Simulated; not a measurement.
**Effect of Se vacancy, symmetric start on ZnSe**

Consider an 8-atom supercell of ZnSe in the zinc blende structure (space group F-43m, No. 216; a = 5.7330 Å) at its relaxed geometry.

It is then changed as follows: a neutral Se vacancy, symmetric start, atoms relaxed at fixed cell.

All numbers come from plane-wave PAW DFT at the PBE level (unnamed code 420 eV), no SOC, earlier PAW set. Γ-centred 4×4×4 mesh, Fermi–Dirac width 0.01 eV.

The pressure goes from zero to -2.9 GPa and the energy gained by relaxation amounts to 0.08 eV. The mean distance from the defect site to its nearest host atoms drops by 0.097 Å (2.48 Å → 2.39 Å).

Cost of the whole job for the changed cell (relaxation, final SCF and bands): around 70 core-seconds (rough).

In so small a cell the defect repeats every few ångströms: this is an ordered compound, not a dilute defect. The defect started on the symmetric site and kept its symmetry, so it may sit on a saddle. Seeded moments were not kept for Se vacancy. The defect cell is spin-polarised and ends with 0.0 μB.
